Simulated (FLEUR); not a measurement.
Input and output of a self-consistent single point for HfO₂ (P4_2/nmc, 6 atoms in the cell) (FLEUR).

Method of the run: PBE, all-electron FLAPW (FLEUR), scalar-relativistic valence with spin-orbit coupling in second variation in FLEUR.

```
CELL_PARAMETERS angstrom
      3.61068     0.00000     0.00000
      0.00000     3.61068     0.00000
      0.00000     0.00000     5.24840
ATOMIC_POSITIONS crystal
  Hf 0.50000 0.50000 0.50000
  Hf 0.00000 0.00000 0.00000
  O  0.00000 0.50000 0.69721
  O  0.00000 0.50000 0.19721
  O  0.50000 0.00000 0.80279
  O  0.50000 0.00000 0.30279
```

Reference input (self-consistent single point, DFT, PBE, all-electron FLAPW (FLEUR), scalar-relativistic valence): Kmax = 4.6 1/bohr; GmaxXC = 13.8 1/bohr; xcFunctional = pbe; jspins = 1; l_soc = F; mode = hist; fermiSmearingEnergy = 0.00183747 Htr; mesh (inpgen div1-3) = 5 5 3; inpgen gamma flag = false; Gmax = 13.8 1/bohr; numbands = 0; maxIterBroyd = 15. This run's input differs from it in these lines:

```diff
@@ -19,2 +19,3 @@
 &kpt div1=5 div2=5 div3=3 /
+&soc 0.0 0.0 /
 &end /
@@ -32,5 +33,5 @@
       <magnetism jspins="1"/>
-      <soc l_soc="F" theta="0.0" phi="0.0" spav="F"/>
+      <soc l_soc="T" theta="0.0" phi="0.0" spav="F"/>
       <expertModes spex="0" secvar="F"/>
-      <geometryOptimization l_f="T" forcealpha="1.0" forcemix="BFGS" epsdisp="0.00001" epsforce="0.00001"/>
+      <geometryOptimization l_f="F" forcealpha="1.0" forcemix="BFGS" epsdisp="0.00001" epsforce="0.00001"/>
       <ldaU l_linMix="F" mixParam="0.05" spinf="1.0"/>
```

Log, with long lists cut:

```
 Iteration:     1   Distance:      29.03000490 me/bohr^3
 Iteration:     2   Distance:      24.83209512 me/bohr^3
 Iteration:     3   Distance:       9.95443759 me/bohr^3
 Iteration:     4   Distance:       9.78139669 me/bohr^3
 Iteration:     5   Distance:       4.62274627 me/bohr^3
   [... 91 lines left out ...]
 Iteration:    97   Distance:       0.00088077 me/bohr^3
 Iteration:    98   Distance:       0.00068838 me/bohr^3
 Iteration:    99   Distance:       0.00097318 me/bohr^3
 Iteration:   100   Distance:       0.00152315 me/bohr^3
 Run finished successfully
 Stop message:
   all done

[file out, last iteration]
             iter=    100
[...]
          total density-effective poten   -5.2682126899E+04
          total charge density-energy d   -6.5418340946E+02
 Updated energy parameters for spin:           1
[...]
 fermi energy and band-weighting factors:
   [... 26 lines left out ...]

[...]
FERMIE:
   [... lines left out ...]
          first approx. to ef    (T=0)  :   0.336047 htr   (energy of the highest occ. eigenvalue)
FERHIS:  Fermi-Energy by histogram:
          bandgap                     :   0.169075 htr
          charge neutrality (T=0)     :   0.000000    (zero if the highest occ. eigenvalue is "entirely" occupied)
 Direct bandgap for spin            1 :   0.17108675438338039       Htr
   [... lines left out ...]
 ---->    total energy=                   -30497.1427207090 htr
 ---->    (input%tkb*entropy) TS=              0.0000000000 htr
 ---->    free energy=                    -30497.1427207090 htr
      extrapolation for T->0
 ---->    total electron energy=          -30497.1427207090 htr
[...]
---->    distance of charge densities for spin  1                 it=  100:     0.001523 me/bohr**3
GENERALIZED ANDERSON MIXING: alpha=   0.05000 History-length=1
     ******* it=100  is completed********
```

The run ended unconverged after 100 iterations. 

The starting cell comes from a database of computed structures (which also holds hypothetical and non-ambient phases and stackings), without a prior relaxation at this level. Its lattice was rescaled by a random factor within 2.5 % of one. Values depend on the basis (sphere radii, cutoffs, local orbitals), which need not be converged.

Cost on one core of a shared machine: roughly 30 min.
